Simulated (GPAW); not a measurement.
How a calculation on AgCl (Fm-3m, 2 atoms in the cell) responds to its settings

```yaml
crystal:
  lattice:
    - [0.00000, 2.75631, 2.75631]
    - [2.75631, 0.00000, 2.75631]
    - [2.75631, 2.75631, 0.00000]
  atoms:
    - { symbol: Ag, position: [0.00000, 0.00000, 0.00000] }
    - { symbol: Cl, position: [0.50000, 0.50000, 0.50000] }
```

Base run A: LDA (Perdew-Wang 92), GPAW PAW datasets LDA (gpaw-data 1.0.1) in GPAW, self-consistent single point.

Its settings: mode = pw; ecut = 550 eV; xc = LDA; kpts = 7 7 7; mesh shift (steps) = 0.5 0.5 0.5; occupations.name = fermi-dirac; occupations.width = 0.02 eV; nbands = -4; convergence.forces = 0.001 eV/Å; convergence.bands = -2; symmetry.symmorphic = false; symmetry.tolerance = 0.0005; maxiter = 150.

The starting cell comes from a database of computed structures (which also holds hypothetical and non-ambient phases and stackings), without a prior relaxation at this level. Its lattice was rescaled by a random factor within 2.5 % of one. In the base run, with a pressure of about -5 GPa the cell is away from its equilibrium volume at this level. Another mesh or the band path of this cell gives a smaller gap, so this value is not converged in the mesh.

ΔF is the free energy per atom less that of run A. Total energies depend on the potentials, the functional and any Hubbard or dispersion term, so they are compared only between runs that share all of them.

Run A gave: gap on the mesh (eV) 0.880.

Runs:
- B: mode: pw → lcao; ecut: 550 eV → default; nbands: -4 → default; convergence.bands: -2 → default; h: default → 0.2 Å; basis: default → dzp [LDA (Perdew-Wang 92), LCAO dzp]
- C: mode: pw → lcao; ecut: 550 eV → default; nbands: -4 → default; convergence.bands: -2 → default; h: default → 0.2 Å; basis: default → szp(dzp) [LDA (Perdew-Wang 92), LCAO szp(dzp)]
- D: mode: pw → lcao; ecut: 550 eV → default; nbands: -4 → default; convergence.bands: -2 → default; h: default → 0.2 Å; basis: default → sz(dzp) [LDA (Perdew-Wang 92), LCAO sz(dzp)]
- E: mode: pw → fd; ecut: 550 eV → default; h: default → 0.2 Å [LDA (Perdew-Wang 92), real-space grid]

Q: What does run C change against A?

A: The free energy rises by 518 meV/atom and the gap on the mesh goes from 0.880 to 0.736 eV.

Q: What does run B change against A?

A: The free energy goes up by 344 meV/atom and the gap on the mesh moves little (0.880 to 0.876 eV).

Q: What does run E change against A?

A: The free energy goes down by 19.4 meV/atom and the gap on the mesh moves little (0.880 to 0.884 eV).

```csv
run,ΔF (meV/atom),gap on the mesh (eV)
A,0.00,0.880
B,344.2,0.876
C,518.4,0.736
D,730.2,0.417
E,-19.4,0.884
```
